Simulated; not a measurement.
Start from Ag2O (space group Pn-3m, No. 224; a = 4.707 Å).

Modification: cell and atoms relaxed at a pressure of 7.5 GPa.

Levels (PAW): PBEsol (420 eV, scalar-relativistic without spin-orbit coupling); PBEsol+SOC (420 eV, spin-orbit coupling included).

The geometry is relaxed with PBEsol.

* **PBEsol pressure**: 7.5 GPa
* **PBEsol band gap**: 0.12 eV

Question: What does PBEsol+SOC give at this geometry for the pressure and band gap?

Answer: The pressure hardly moves (7.5 GPa against 7.4 GPa); the band gap goes from 0.12 eV to zero.

Single points use the geometry relaxed with PBEsol. Differences between runs with and without spin-orbit coupling are approximate. Load acts through the strain it causes; cell and atoms are relaxed under it. No phonon test of stability was made. Competing high-pressure phases were not computed. No Hubbard U is applied, and correlation can decide whether such a compound is a metal. The runs without spin-orbit coupling are not spin-polarised. Gaps under 0.05 eV, about the width of the smearing, are given as zero. A zero or small gap of Ag2O can be the functional's error rather than a property of the material.
